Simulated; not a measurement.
Consider BeS in the zinc blende structure (space group F-43m, No. 216; a = 4.8686 Å).

The values are results of r2SCAN, without spin-orbit coupling, not measurements.

Before the change:

| Item | Value |
|---|---|
| Smallest direct gap | 6.22 eV |
| Width of the top valence band | 3.36 eV |
| Band gap | 3.59 eV |

Now apply this change: every S is replaced by Se, then cell and atoms are relaxed.

Tabulated Pauling electronegativity and covalent radius: S 2.58, 1.05 Å; Se 2.55, 1.20 Å.

**Question.** What happens to the smallest direct gap?

**Answer.** The smallest direct gap falls by 1.188 eV (6.22 eV → 5.04 eV).

**Question.** How does this affect the width of the top valence band?

**Answer.** The width of the top valence band falls by 0.061 eV (3.36 eV → 3.29 eV).

**Question.** What happens to the band gap?

**Answer.** The band gap drops by 0.464 eV to 3.12 eV.

No phonon test of stability was made.
